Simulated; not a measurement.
Take Ga2O3 (space group C2/m, No. 12; a = 12.255 Å, b = 3.039 Å, c = 5.808 Å, α = 90.00°, β = 103.81°, γ = 90.00°) as the base.

Level of theory: plane-wave PAW DFT at the r2SCAN level (unnamed code 500 eV), no spin-orbit coupling, earlier PAW set.

One change was made to it. Results:

| quantity | base | after |
|---|---|---|
| smallest direct gap | 3.07 eV | 3.93 eV |
| band gap | 3.03 eV | 3.91 eV |
| density | 5.93 g/cm³ | 6.82 g/cm³ |
| width of the top valence band | 0.69 eV | 0.58 eV |

Name the change that was made.
A) pressure 2.1 GPa
B) pressure −2 GPa
C) pressure 22.5 GPa
D) pressure 0.9 GPa
E) pressure 4.5 GPa

C, pressure 22.5 GPa. For comparison, the band gap in the other runs: pressure 4.5 GPa gives 3.23 eV; pressure 2.1 GPa gives 3.13 eV; pressure −2 GPa gives 2.94 eV; pressure 0.9 GPa gives 3.08 eV.

Load acts through the strain it causes; cell and atoms are relaxed under it. At 22.5 GPa the β-Ga2O3 cell did not merely shrink: a fell from 12.255 to 10.694 Å while c grew from 5.808 to 6.051 Å. The relaxation left the smoothly compressed β structure for a denser, strongly distorted one with the same space group, so the density and gap there include this structural change. Whether these cells are dynamically stable was not tested. Competing high-pressure phases were not computed.
